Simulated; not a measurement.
Consider Mg$_{2}$Sn (space group Fm-3m, No. 225; a = 6.747 Å; relaxed with 0.1 eV smearing). Axes: x, y, z lie along the cube axes.

Structures relaxed with DFT with PBEsol, PAW potentials and a 420 eV plane-wave cutoff, spin-orbit coupling left out.

Base:

Simulated powder pattern, Cu Kα, λ = 1.54184 Å (kinematic, ideal powder, no thermal factors, no anomalous dispersion; the 10 strongest lines at most, above 2 %, up to 2θ = 90°):

```
2θ (°)  I/Imax (%)    hkl
------  ----------  -----
22.83          100  (111)
26.42           16  (200)
37.71           83  (220)
44.54           50  (311)
54.39           14  (400)
59.74           21  (331)
68.08           28  (422)
72.84           15  (511)
80.53          8.5  (440)
85.06           15  (531)
```

It is then changed as follows: uniaxial strain ε_zz = −1.50 %, all other strain components held at zero; the atoms relax in the strained cell.

After the change:

Simulated powder pattern, Cu Kα, λ = 1.54184 Å (kinematic, ideal powder, no thermal factors, no anomalous dispersion; the 10 strongest lines at most, above 2 %, up to 2θ = 90°):

| 2θ (°) | I/Imax (%) | hkl |
|---|---|---|
| 22.95 | 100 | (111) |
| 26.42 | 11 | (200) |
| 37.71 | 28 | (220) |
| 38.01 | 55 | (202) |
| 44.60 | 34 | (311) |
| 45.12 | 16 | (113) |
| 54.39 | 9.5 | (400) |
| 60.22 | 14 | (313) |
| 68.28 | 19 | (422) |
| 68.87 | 9.0 | (224) |

The indices refer to the base's conventional cell; one index is shown for lines that coincide. The space group is now I4/mmm (No. 139).

Whether these cells are dynamically stable was not tested.
